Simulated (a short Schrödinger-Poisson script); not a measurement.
Structure: MOS inversion layer, ZrO2 on p-type Si(110), at 300 K.

From the gate side: 12.6 nm ZrO2; 340 nm Si, acceptors 1.6e18 cm⁻³.

Constants are typed, rounded textbook-type inputs, not results; the design itself was drawn at random and stands for no fabricated device. ZrO2: permittivity 25, conduction-band edge (eV) 1.45, gap (eV) 5.7, electron mass (mₑ) 0.3. Si: permittivity 11.7, conduction-band edge (eV) 0, gap (eV) 1.124, Nv at 300 K (cm⁻³) 3.1e19.

Channel valleys (confinement mass, in-plane density-of-states mass, number): Δ4 0.315, 0.324, 4; Δ2 0.19, 0.417, 2. At the gate the conduction-band edge of layer 1 lies 1.57 eV − eVg above the Fermi level of the channel; the field vanishes at the back. Gaps are held at their typed values at every temperature. Mesh 0.03 nm at interfaces.

Solved with a short Schrödinger-Poisson script written for these runs: 1D Poisson equation in equilibrium, electrons quantum, Hartree (BenDaniel-Duke, 12 states a valley, the channel's in-plane mass for all, wave functions ending at the dielectric), parabolic valleys, classical holes, full ionisation, no traps, pinning or gate leakage.

| Vg (V) | electrons (cm⁻²) | C (μF/cm²) | Δ4 E0 (meV from the Fermi level) | Δ2 E0 (meV from the Fermi level) |
|---|---|---|---|---|
| 0.5 | 2.87e9 | 0.314 | 223.8 | 257.6 |
| 0.6 | 4.90e10 | 0.453 | 150.3 | 185.2 |
| 0.7 | 3.55e11 | 0.902 | 98.6 | 134.8 |
| 0.8 | 9.58e11 | 1.15 | 72.4 | 109.8 |
| 0.9 | 1.69e12 | 1.26 | 57.0 | 95.8 |
| 1 | 2.48e12 | 1.31 | 46.3 | 86.6 |
| 1.1 | 3.30e12 | 1.34 | 38.1 | 79.8 |
| 1.2 | 4.14e12 | 1.37 | 31.4 | 74.4 |
| 1.3 | 5.00e12 | 1.39 | 25.7 | 70.1 |
| 1.4 | 5.87e12 | 1.40 | 20.7 | 66.4 |
| 1.5 | 6.75e12 | 1.41 | 16.2 | 63.3 |
| 1.6 | 7.64e12 | 1.42 | 12.1 | 60.5 |
| 1.7 | 8.53e12 | 1.43 | 8.4 | 58.1 |
| 1.8 | 9.43e12 | 1.44 | 4.9 | 55.9 |
| 1.9 | 1.03e13 | 1.45 | 1.7 | 53.9 |
| 2 | 1.12e13 | 1.45 | -1.4 | 52.0 |

Gate voltages with under 1e9 electrons/cm² are left out.

### Question
At Vg = 2 V the lowest Δ4 subband lies at -1.4 meV from the Fermi level. How many electrons does it hold, and what share of all?

### Answer
The two-dimensional density of states is g m/(πħ²) = 5.41e11 cm⁻² meV⁻¹ (both spins), kT = 25.9 meV, so n = D kT ln(1 + exp(−E/kT)) = 1.01e13 cm⁻², 0.90 of the 1.12e13 cm⁻² in all.

### Question
Compare the slope of the sheet density between 1.8 and 2 V with the geometric capacitance of the layers between gate and channel.

### Answer
q Δn/ΔV = 1.42 μF/cm²; ε0/Σ(t/ε) = 1.76 μF/cm². The ratio is 0.81: the channel acts as a further capacitance in series.
